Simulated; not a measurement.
A set of cells, compared by their net magnetic moment of the cell.

Cell A: Fe (bcc, Im-3m), 16 atoms in the cell, a perfect crystal on lattice vectors that match the other cells', k-point mesh 8×8×8 on the run's own vectors.

Cell B: a supercell of 16 sites of Fe (bcc, Im-3m) with two times Co on a Fe site (6 Fe at 2.45 Å and 2 Co at 2.45 Å); two times Co on a Fe site (2 Co at 2.45 Å and 6 Fe at 2.45 Å); the closest two of these centres are 2.5 Å apart, the farthest 4.9 Å, k-point mesh 8×8×8.
```
CELL_PARAMETERS angstrom
      5.66368     0.00000     0.00000
      0.00000     5.66368     0.00000
      0.00000     0.00000     5.66368
ATOMIC_POSITIONS crystal
  Co 0.00000 0.00000 0.00000
  Fe 0.25000 0.25000 0.25000
  Fe 0.00000 0.00000 0.50000
  Co 0.25000 0.25000 0.75000
  Fe 0.00000 0.50000 0.00000
  Fe 0.25000 0.75000 0.25000
  Fe 0.00000 0.50000 0.50000
  Fe 0.25000 0.75000 0.75000
  Fe 0.50000 0.00000 0.00000
  Fe 0.75000 0.25000 0.25000
  Fe 0.50000 0.00000 0.50000
  Fe 0.75000 0.25000 0.75000
  Fe 0.50000 0.50000 0.00000
  Co 0.75000 0.75000 0.25000
  Co 0.50000 0.50000 0.50000
  Fe 0.75000 0.75000 0.75000
```

Plane-wave PAW calculations with the program, its default PAW set, cutoff 420 eV. The structures are at rest with PBE, within the held lattices. Neutral cells; Fermi-Dirac smearing of at most 0.10 eV in the solids, energies taken to zero width. No structure search was made; lower ones may exist. No search over spin orders was made beyond those shown. No correction for cell size. A dispersion term ran beside these levels; it doesn't touch the electrons. Collinear spins.

Question: Give the net magnetic moment of the cell (μB) at the level PBE, cell by cell.

Answer: 
```csv
system,PBE
A,34.59 (2.16 per Fe)
B,36.37
```

With PBE the value of B exceeds that of A by 1.78 μB.
